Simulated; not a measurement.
# Short convergence ladders for CaB6 (P4mm, 7 atoms in the cell)

```yaml
crystal:
  lattice:
    - [4.17075, 0.00000, 0.00000]
    - [0.00000, 4.17075, 0.00000]
    - [0.00000, 0.00000, 4.17075]
  atoms:
    - { symbol: Ca, position: [0.00000, 0.00000, 0.01199] }
    - { symbol: B, position: [0.79800, 0.50000, 0.50000] }
    - { symbol: B, position: [0.50000, 0.20200, 0.50000] }
    - { symbol: B, position: [0.50000, 0.79800, 0.50000] }
    - { symbol: B, position: [0.20200, 0.50000, 0.50000] }
    - { symbol: B, position: [0.50000, 0.50000, 0.79800] }
    - { symbol: B, position: [0.50000, 0.50000, 0.20200] }
```

Base method: PBE (plane waves, PAW).

Base settings: basis.ecutwfc = 30.9 Ry; kpoints.mp_grid.grid = 6 6 6; hamiltonian.xc = pbe; hamiltonian.pseudopotentials = {kind: paw} (the program's default PAW files); scf.occupations.method = fermi_dirac; scf.occupations.width = 0.0037 Ry.

The count of work is k-points × plane waves × bands × iterations; it is no time. 

**The k-point mesh at a smearing width of 0.05 eV**

The second cell is the first with its lattice scaled by 0.98.

Only quantities that move along the ladder and can be compared are tabulated.

| kpoints.mp_grid.grid | free energy less the last step's (meV/atom) | energy of the compressed cell less the first (meV/atom) | pressure (GPa) | largest difference of a force vector from the last step's (eV/Å) | count of work / last |
|---|---|---|---|---|---|
| 3 3 3 | 23.20 | 10.12 | -2.05 | 0.299 | 0.011 |
| 5 5 5 | 1.45 | 8.64 | -2.41 | 0.023 | 0.033 |
| 11 11 11 | -0.06 | 8.80 | -2.39 | 0.005 | 0.23 |
| 13 13 13 | -0.02 | 8.81 | -2.39 | 0.001 | 0.36 |
| 15 15 15 | 0.00 | 8.82 | -2.39 | 0.000 | 0.52 |
| 19 19 19 | 0.00 | 8.83 | -2.39 | 0.000 | 1.0 |

Coarsest kpoints.mp_grid.grid that holds the forces within 0.01 eV/Å of the last step, with all finer ones: 11 11 11, at 0.23 of the last step's count of work; the step before is off by 0.023 eV/Å.

Coarsest kpoints.mp_grid.grid that holds the energy of the compressed cell less the first within 1 meV/atom of the last step, with all finer ones: 5 5 5, at 0.033 of the last step's count of work; the step before is off by 1.3 meV/atom.

Coarsest kpoints.mp_grid.grid that holds the free energy within 1 meV/atom of the last step, with all finer ones: 11 11 11, at 0.23 of the last step's count of work; the step before is off by 1.4 meV/atom.

The energy difference between the two cells stays within 1 meV/atom of the last step's from 5 5 5 on, the total only from 11 11 11 on: much of the error is common to both cells and cancels.

**The width of Gaussian smearing**

In this ladder: kpoints.mp_grid.grid = 10 10 10; scf.occupations.method = gaussian.

Narrow widths need finer meshes than wide ones, so the last steps can hold mesh noise.

Only quantities that move along the ladder and can be compared are tabulated; pressure and forces are left out, as mesh noise rules them at narrow widths.

```csv
scf.occupations.width,free energy less the last step's (meV/atom),energy extrapolated to zero width less the last step's (meV/atom)
0.0735 Ry,-11.41,4.26
0.0367 Ry,-1.83,0.52
0.022 Ry,-0.50,0.08
0.0147 Ry,-0.21,-0.01
0.0073 Ry,-0.04,0.00
0.0037 Ry,0.00,0.00
```

Widest scf.occupations.width that holds the free energy within 2 meV/atom of the last step, with all finer ones: 0.0367 Ry; the step before is off by 11 meV/atom.

Widest scf.occupations.width that holds the energy extrapolated to zero width within 2 meV/atom of the last step, with all finer ones: 0.0367 Ry; the step before is off by 4.3 meV/atom.

The extrapolation to zero width removes most of the smearing's effect on the energy.

**The width of cold smearing**

In this ladder: kpoints.mp_grid.grid = 10 10 10; scf.occupations.method = cold.

Narrow widths need finer meshes than wide ones, so the last steps can hold mesh noise.

Only quantities that move along the ladder and can be compared are tabulated; pressure and forces are left out, as mesh noise rules them at narrow widths.

| scf.occupations.width | free energy less the last step's (meV/atom) |
|---|---|
| 0.0367 Ry | 2.02 |
| 0.022 Ry | 0.53 |
| 0.0147 Ry | 0.07 |
| 0.0073 Ry | 0.00 |
| 0.0037 Ry | 0.00 |

Widest scf.occupations.width that holds the free energy within 1 meV/atom of the last step, with all finer ones: 0.022 Ry; the step before is off by 2.0 meV/atom.

On the base run: the starting cell has typed, rounded lattice constants, without a prior relaxation at this level. Its lattice was rescaled by up to half a per cent. One atom was moved a little off its site on purpose. The program's pressure includes its estimate of the finite-basis (Pulay) stress.

Left out of this page: 4 runs of the series outside the window shown, repeating another row's setting, or not comparable; 1 run of the series unsound by tests on forces, stress, charge or solver warnings.

Keys are those of the program.
